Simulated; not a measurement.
Consider this model of amorphous Ti₂₀O₃₈.

```xyz
58
Lattice="9.0248 0.1023 -0.0025 0.1023 9.3985 -0.2416 -0.0025 -0.2416 9.2935" Properties=species:S:1:pos:R:3 pbc="T T T"
Ti     2.6462     2.8462     2.7638
Ti     0.2229     8.0358     3.7975
Ti     0.1109     5.1805     8.9838
Ti     6.9607     0.6374     1.9014
Ti     5.5311     6.8186     1.7178
Ti     0.4728     0.3603     7.0365
Ti     6.0364     0.3344     7.8062
Ti     3.2128     9.0852     2.9956
Ti     3.8608     4.4669     6.9950
Ti     1.1257     6.3527     6.1594
Ti     3.1208     4.7947     0.8347
Ti     3.6067     1.3538     5.9227
Ti     1.1819     5.1372     3.3229
Ti     3.9635     1.6159     0.3939
Ti     1.3275     0.4716     1.0325
Ti     3.7931     7.0578     4.8391
Ti     7.0122     1.6283     4.7242
Ti     8.6676     3.7657     6.1181
Ti     6.5930     6.2586     7.3964
Ti     6.9248     5.4911     4.3337
O      8.0120     5.8524     6.1912
O      3.4544     0.0626     1.3900
O      1.4028     9.1839     8.3346
O      2.7673     4.0511     8.3860
O      3.6285     8.8183     5.1161
O      6.6385     8.2477     1.5870
O      4.2321     6.1822     0.5663
O      1.0066     6.3778     7.9830
O      1.1827     5.3273     1.2507
O      4.1797     3.2541     1.3194
O      7.7968     0.5664     7.7848
O      6.1922     1.8113     3.0968
O      3.9540     3.1963     5.7528
O      5.5803     6.3433     5.2079
O      0.4879     8.2152     5.7212
O      1.9455     1.3925     6.5069
O      5.8715     7.9454     7.5223
O      5.5636     4.7831     7.5499
O      2.9906     4.7307     2.9611
O      1.9010     6.8239     4.1801
O      7.4795     6.0649     9.0273
O      3.0963     6.0350     6.3243
O      1.4053     8.7867     2.4750
O      8.4999     6.4259     3.5645
O      1.0436     4.5923     5.2942
O      4.3502     7.4921     2.9894
O      5.7950     1.0000     5.9138
O      0.9437     3.2848     3.1670
O      7.1318     3.6945     4.9146
O      6.2277     5.4353     2.6468
O      8.6429     1.9402     5.7903
O      7.8584     0.0832     3.9242
O      3.2042     1.4675     3.9226
O      8.7990     3.7966     7.9496
O      5.8575     1.0847     0.3898
O      8.6059     1.0525     1.3443
O      4.1820     1.1950     7.8637
O      2.0760     2.1900     1.0099
```

Calculation: PBE, scalar-relativistic without spin-orbit coupling (plane waves to 420 eV, PAW). The usual formal charges leave 4 electrons over, so the level spacing at the Fermi energy parts defect or band states and needn't be the band gap.

Preparation: random packing, a CHGNet melt and quench, and a DFT relaxation. O atoms were pushed apart under 1.9 Å during the dynamics, to hinder bonds among them. The hot cell started wider than the set density and was brought back towards it in steps. It is the lowest in DFT energy of 2 quenches. It is a model cell: composition and starting density were chosen by hand, and all elements were melted together. No dispersion term was used. Its density started from a set value of 3.30 and ended at 3.30 g/cm³. The simulated quench (nominally 600 K/ps over its main leg) is rapid and tends to freeze in more defects than a deposited or slowly cooled glass has. A cell of this size samples the disorder only roughly. The volume was held where the preparation left it and the shape relaxed, at a PBE pressure of 1.9 GPa. Stress components on the final sampling reach 2.0 GPa. On a 2×2×2 Γ-centred mesh force components of up to 0.25 eV/Å stay, since the relaxation ran on the zone centre alone.

Neighbours within Ti-Ti 3.12 Å, Ti-O 2.52 Å, O-O 1.58 Å count as bonded. Two cations that share two anions don't count as bonded, nor two that share one unless they lie closer than Ti-Ti 3.04 Å.

Give the coordination numbers, mean bond lengths and angles.


```
Quantity                                                          Result
---------------------------------  -------------------------------------
Mean coordination of Ti by anions   5.00 (3 with 4, 14 with 5, 3 with 6)
Mean coordination of O             2.63 (16 with 2, 20 with 3, 2 with 4)
Mean Ti-O bond                     1.940 Å (spread 0.129 Å, 100 counted)
Bond angle at Ti                               mean 105.9°, spread 24.9°
Bond angle at O                                mean 116.9°, spread 20.0°
```

List the pairs of like atoms that count as bonded by the rules above.

There are none by these rules.
